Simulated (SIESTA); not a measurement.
Input and output of a self-consistent single point for TiPbO3 (P4mm, 5 atoms in the cell) (SIESTA).

Method of the run: SIESTA 5.4.2 with GGA PBE, numerical atomic orbitals TZP, PseudoDojo PBE standard norm-conserving potentials (rewritten from UPF to PSML).

```yaml
crystal:
  lattice:
    - [3.89920, 0.00000, 0.00000]
    - [0.00000, 3.89920, 0.00000]
    - [0.00000, 0.00000, 4.14990]
  atoms:
    - { symbol: Pb, position: [0.00000, 0.00000, 0.00000] }
    - { symbol: Ti, position: [0.50000, 0.50000, 0.53820] }
    - { symbol: O, position: [0.50000, 0.50000, 0.11300] }
    - { symbol: O, position: [0.50000, 0.00000, 0.61500] }
    - { symbol: O, position: [0.00000, 0.50000, 0.61500] }
```

Reference input (self-consistent single point, DFT, GGA PBE, numerical atomic orbitals TZP, PseudoDojo PBE standard norm-conserving potentials (rewritten from UPF to PSML)): XC.functional = GGA; XC.authors = PBE; potentials = PseudoDojo PBE standard; PAO.BasisSize = TZP; PAO.EnergyShift = 0.01 Ry; MeshCutoff = 400 Ry; kgrid.MonkhorstPack = 9 9 8; OccupationFunction = FD; ElectronicTemperature = 100 meV; MaxSCFIterations = 150; SCF.Mixer.Method = Pulay; SCF.Mixer.Weight = 0.25. This run's input differs from it in these lines:

```diff
@@ -30,3 +30,3 @@
 PAO.EnergyShift              0.01 Ry
-MeshCutoff                   400 Ry
+MeshCutoff                   100 Ry
 %block kgrid.MonkhorstPack
```

The program printed (abridged):

```
        iscf     Eharris(eV)        E_KS(eV)     FreeEng(eV)     dDmax    Ef(eV) dHmax(eV)
   scf:    1    -4834.913346    -4857.526256    -4857.526256  1.780782 -4.728567 12.869272
   scf:    2    -4873.456095    -4869.421231    -4869.421264  0.210385 -4.954462  2.858283
   scf:    3    -4869.758773    -4869.633486    -4869.633516  0.051702 -4.977100  1.594114
   scf:    4    -4869.727143    -4869.685514    -4869.685531  0.032380 -4.970295  0.793476
   scf:    5    -4869.716806    -4869.703411    -4869.703426  0.029347 -4.994365  0.174935
   [... 4 lines left out ...]
   scf:   10    -4869.705672    -4869.705671    -4869.705684  0.000129 -5.007148  0.000956
   scf:   11    -4869.705671    -4869.705671    -4869.705684  0.000065 -5.006906  0.000130
   scf:   12    -4869.705671    -4869.705671    -4869.705684  0.000010 -5.006905  0.000072
   scf:   13    -4869.705671    -4869.705671    -4869.705684  0.000006 -5.006892  0.000030
SCF Convergence by DM+H criterion
max |DM_out - DM_in|         :     0.0000060921
max |H_out - H_in|      (eV) :     0.0000299671
SCF cycle converged after 13 iterations

Using DM_out to compute the final energy and forces

siesta: E_KS(eV) =            -4869.7057

siesta: E_KS - E_eggbox =     -4869.7057

siesta: Atomic forces (eV/Ang):
     1    0.000000   -0.000000    0.101204
     2    0.000000    0.000000   -0.003317
     3   -0.000000    0.000000   -0.262441
     4    0.000000   -0.000000    0.109119
     5   -0.000000    0.000000    0.109119
   Tot    0.000000   -0.000000    0.053684
   Max    0.262441
   Res    0.082842    sqrt( Sum f_i^2 / 3N )
   Max    0.262441    constrained

Stress tensor Voigt[x,y,z,yz,xz,xy] (kbar):      -40.26      -40.26      -50.05        0.00        0.00       -0.00
   [... lines left out ...]
siesta: FreeEng =     -4869.705684
   [... lines left out ...]
siesta:    -0.025131   -0.000000   -0.000000
siesta:    -0.000000   -0.025131    0.000000
siesta:     0.000000    0.000000   -0.031237

siesta: Cell volume =         63.094086 Ang**3

siesta: Pressure (static):
siesta:                Solid            Molecule  Units
siesta:           0.00029588          0.00027616  Ry/Bohr**3
siesta:           0.02716660          0.02535614  eV/Ang**3
siesta:          43.52568695         40.62501674  kBar
```

The run converged in 13 iterations. Against the reference run the free energy drops by 5.3 meV/atom, the pressure goes from 3.79 to 4.35 GPa, the largest force goes from 0.298 to 0.262 eV/Å and the gap on the mesh hardly changes (1.749 to 1.743 eV).

The starting cell comes from a database of published, mostly measured structures (it also holds non-ambient and calculated ones), without a prior relaxation at this level. Spin-orbit coupling is off. Values carry the incompleteness of an atom-centred basis.

Cost on one core of a shared machine: roughly 80 s.
